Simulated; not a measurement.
Consider BAsO4 (space group I-4, No. 82).

```
CELL_PARAMETERS angstrom
     -2.25535     2.25535     3.39935
      2.25535    -2.25535     3.39935
      2.25535     2.25535    -3.39935
ATOMIC_POSITIONS crystal
  B  0.25000 0.75000 0.50000
  As 0.00000 0.00000 0.00000
  O  0.14372 0.02624 0.43562
  O  0.97376 0.40937 0.11747
  O  0.59063 0.70810 0.56438
  O  0.29190 0.85628 0.88253
```

The values are results of PBEsol/PAW, scalar-relativistic without spin-orbit coupling, not measurements.

For the base:

| Quantity | Value |
|---|---|
| Valley order | Γ 4.59 eV |

Modification: electron doping at 2.0×10^21 cm⁻³ (0.138 per cell), with a uniform compensating background at fixed cell and a 300 K Fermi–Dirac width.

What does the calculation give for the valley order after the change?

The valley order (the lowest conduction-band minima on the path, energy above the VBM, named in the base's zone) changes from Γ 4.59 eV to Γ 4.35 eV; X (0, 0, 1/2) 5.39 eV.

Charged cell with a jellium background: band edges are those of the host's band count, energies are not comparable with the neutral cell, and many-body gap narrowing is missing. The levels and masses belong to the bands next to the band gap. No phonon test of stability was made.
